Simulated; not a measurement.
**CH3 on the 1x1 (110) surface of bcc Mo, one in a 2x2 cell, started at the site 'bridge Mo-Mo (span 2.7 Å)'**

Computed with PBE (plane waves to 420 eV, PAW).

Model: 20-atom slab, 6.5 Å thick at the start under the adsorbate (thin: gaps and levels are the slab's own), 6x6x1 mesh, Fermi-Dirac 0.1 eV, dipole correction, 8 atoms held, the rest relaxed; no symmetry held; no spin, no spin-orbit, no U, no dispersion correction. At the end it is bonded to 3 Mo. In PBE it is, or lies within 0.03 eV of, the lowest of the starts that converged.

```yaml
adsorption energy against CH4(g) − ½ H2(g): 0.026 eV
work_function_of_the_top_face: 3.68 eV
change_of_the_work_function: -0.91 eV
change_of_the_step_from_the_bottom_to_the_top_vacuum_level_against_the_clean_slab: -0.88 eV
energy_released_by_relaxation: 0.45 eV
height of the binding atom over the mean of the host atoms within 0.3 Å of the top one: 1.738 Å
nearest_host_atoms_of_the_binding_atom: Mo at 2.29 Å, Mo at 2.44 Å, Mo at 2.44 Å
largest_move_of_a_host_atom: 0.07 Å
note: in the relaxation the adsorbate left its starting site by 0.9 Å
cost: about 29 core-minutes (a rough figure)
```

A negative adsorption energy means that the adsorbate is more stable on the surface than in its reference.
